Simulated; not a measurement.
## Effect of O → Te on KNbO3

Start from KNbO3 in the cubic perovskite structure (space group Pm-3m, No. 221; a = 3.987 Å).

The change: full substitution O → Te, then cell and atoms are relaxed.

The values are results of PBEsol/PAW, spin-orbit coupling left out, earlier PAW set, not measurements. Settings: 6×6×6 k-points, 0.05 eV Fermi–Dirac smearing, for the changed cell.

The lattice parameter a goes up by 1.472 Å to 5.459 Å and the space group stays Pm-3m (No. 221). The shortest interatomic distance goes up by 0.736 Å, from 1.993 Å to 2.729 Å and the band gap changes from 1.53 eV to zero.

No phonon test of stability was made. As relaxed here, KNbTe3 is a hypothetical phase, not in the database extracts checked. The final runs are not spin-polarised. Many cubic perovskites are stable only at high temperature; tilts and polar distortions were not tested. KNbTe3 has a high density of states at the Fermi level and may be magnetic at this level. This is not the structure that KNbO3 has at room temperature and ambient pressure.
